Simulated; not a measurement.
Input:

```yaml
crystal:
  lattice:
    - [0.00000, 1.77690, 1.74136]
    - [1.77690, 0.00000, 1.74136]
    - [1.77690, 1.77690, 0.00000]
  atoms:
    - { symbol: C, position: [0.00000, 0.00000, 0.00000] }
    - { symbol: C, position: [0.25000, 0.25000, 0.25000] }
```

No spin polarisation.

Calculations: PBEsol (plane waves to 420 eV, PAW, spin-orbit coupling left out). Γ-centred 16×16×16 mesh, Fermi–Dirac width 0.05 eV.

Q: Predict the band gap, stress, electron mass and gap character.

A: The band gap is 3.55 eV. The stress (xx, yy, zz, yz, xz, xy; compression positive) is (3.17, 3.17, 21.98, 0.00, 0.00, 0.00) GPa. The electron mass is 1.6 mₑ along k, 0.29 mₑ across (off the special points). The gap character is indirect, Γ → Γ–M (75 % along).

The cells carry an imposed strain or load. Effective masses come from finite differences of ±0.01 Å⁻¹. Along k means along the line from Γ to the band edge. No phonon test of stability was made. The cell was made from C in the diamond structure (space group Fd-3m, No. 227) by this change: uniaxial strain ε_zz = −2.00 %.

The program is a first-principles code.
